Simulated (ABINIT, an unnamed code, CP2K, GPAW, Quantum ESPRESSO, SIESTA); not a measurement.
## Code comparison for GeSe (Pnma, 8 atoms in the cell)

Self-consistent single point.

```yaml
crystal:
  lattice:
    - [11.36859, 0.00000, 0.00000]
    - [0.00000, 3.82506, 0.00000]
    - [0.00000, 0.00000, 4.71100]
  atoms:
    - { symbol: Ge, position: [0.12910, 0.25000, 0.11900] }
    - { symbol: Ge, position: [0.87090, 0.75000, 0.88100] }
    - { symbol: Ge, position: [0.37090, 0.75000, 0.61900] }
    - { symbol: Ge, position: [0.62910, 0.25000, 0.38100] }
    - { symbol: Se, position: [0.84928, 0.25000, 0.51547] }
    - { symbol: Se, position: [0.15072, 0.75000, 0.48453] }
    - { symbol: Se, position: [0.65072, 0.75000, 0.01547] }
    - { symbol: Se, position: [0.34928, 0.25000, 0.98453] }
```

All programs got the same cell, k-point mesh and kind of occupations (some realise fixed ones as a very narrow smearing) (in the unnamed code's words: kpoints.mp_grid.grid = 1 3 3; scf.occupations.method = fixed); potentials, basis and cutoffs are each program's usual ones.

```
code                                                                                                                                model  pressure (GPa)  largest force (eV/Å)  gap on the mesh (eV)  k-points       cutoff
----------------  -----------------------------------------------------------------------------------------------------------------------  --------------  --------------------  --------------------  --------  -----------
GPAW                                                                                         PBE, GPAW PAW datasets PBE (gpaw-data 1.0.1)            0.75                 0.120                 0.886         4       550 eV
ABINIT                                                           PBE, norm-conserving pseudopotentials (PseudoDojo nc-sr-05 PBE standard)            0.84                 0.126                 0.892         4        43 Ha
unnamed                                                                                                            PBE, default PAW files            0.77                 0.125                 0.900         4       420 eV
SIESTA            GGA PBE, numerical atomic orbitals TZP, PseudoDojo PBE standard norm-conserving potentials (rewritten from UPF to PSML)            2.96                 0.542                 0.984         5  grid 350 Ry
CP2K                                                              PBE, GPW, DZVP-MOLOPT-SR-GTH basis, GTH-PBE potentials (GTH_POTENTIALS)            1.33                 0.136                 0.908         5  grid 400 Ry
Quantum ESPRESSO                                                                          PBE, PSlibrary ultrasoft (PBE) pseudopotentials            0.92                 0.109                 0.886         4        30 Ry
```

Size of the force on each atom (eV/Å):

```json
[
 {"code": "GPAW", "Ge1": "0.109", "Ge2": "0.109", "Ge3": "0.109", "Ge4": "0.109", "Se5": "0.120", "Se6": "0.120", "Se7": "0.120", "Se8": "0.120"},
 {"code": "ABINIT", "Ge1": "0.114", "Ge2": "0.114", "Ge3": "0.114", "Ge4": "0.114", "Se5": "0.126", "Se6": "0.126", "Se7": "0.126", "Se8": "0.126"},
 {"code": "unnamed code", "Ge1": "0.125", "Ge2": "0.125", "Ge3": "0.125", "Ge4": "0.125", "Se5": "0.125", "Se6": "0.125", "Se7": "0.125", "Se8": "0.125"},
 {"code": "SIESTA", "Ge1": "0.489", "Ge2": "0.489", "Ge3": "0.489", "Ge4": "0.489", "Se5": "0.542", "Se6": "0.542", "Se7": "0.542", "Se8": "0.542"},
 {"code": "CP2K", "Ge1": "0.051", "Ge2": "0.051", "Ge3": "0.051", "Ge4": "0.051", "Se5": "0.136", "Se6": "0.136", "Se7": "0.136", "Se8": "0.136"},
 {"code": "Quantum ESPRESSO", "Ge1": "0.087", "Ge2": "0.087", "Ge3": "0.087", "Ge4": "0.087", "Se5": "0.109", "Se6": "0.109", "Se7": "0.109", "Se8": "0.109"}
]
```

Gaps are read on the mesh.

The spread over the programs that give each value: pressure within 2.21 GPa; largest force within 0.433 eV/Å; gap on the mesh within 0.098 eV.

The starting cell comes from a database of computed structures (which also holds hypothetical and non-ambient phases and stackings), without a prior relaxation at this level. Its lattice was rescaled by a random factor within 2.5 % of one.

### Question
Why do the programs differ, and what cannot be compared?

### Answer
Differences of this kind can come from the potentials, where these differ, and from what each basis and cutoff leave unconverged. The valence holds different numbers of electrons (GPAW 40, ABINIT 120, the unnamed code 120, SIESTA 120, CP2K 40, Quantum ESPRESSO 40). The zero of total energies and Fermi levels follows the potentials and each program's conventions, so they are not compared here. SIESTA and CP2K use small atom-centred bases, whose incompleteness enters pressures, forces and empty levels differently from a plane-wave cutoff. The unnamed code's pressure is given at a fixed set of plane waves, as the other plane-wave codes print theirs. The pressure of SIESTA (cutoff grid 350 Ry) stands apart; its basis, cutoff or potentials may be behind it, which these runs do not show. The programs reduce the same mesh by symmetry to different extents, which changes the work and not the result.

Left out of this page: Elk (failed or unconverged); FLEUR (with a known weakness of the program).

Keys are those of the unnamed code.
